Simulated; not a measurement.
# Fermi-surface data of Ti (P6/mmm)

Consider the following.

```
CELL_PARAMETERS angstrom
      4.51491     0.00000     0.00000
     -2.25745     3.91003     0.00000
      0.00000     0.00000     2.79862
ATOMIC_POSITIONS crystal
  Ti 0.00000 0.00000 0.00000
  Ti 0.33333 0.66667 0.50000
  Ti 0.66667 0.33333 0.50000
```

All values below come from PBEsol, rigid bands (plane waves, PAW, scalar-relativistic). How the cell was made: cell and atoms relaxed with PBEsol.

```json
{
  "density of states at the Fermi level": "2.63 states/(eV·cell), both spins",
  "bare Sommerfeld coefficient": "2.1 mJ/(mol of atoms·K²)",
  "drude_plasma_energy": "3.3 eV",
  "root-mean-square Fermi velocity": "2.8e5 m/s",
  "resistivity times τ": "46 ×10⁻²² Ω·m·s"
}
```

A metal at this level (no band gap); rigid bands, thermally averaged at 300 K, both spins. Spin-orbit coupling is left out. τ is one relaxation time for all states.

Ti (P6/mmm) is not the form stable at room temperature and pressure; it is a metastable, high-pressure, high- or low-temperature or hypothetical form.
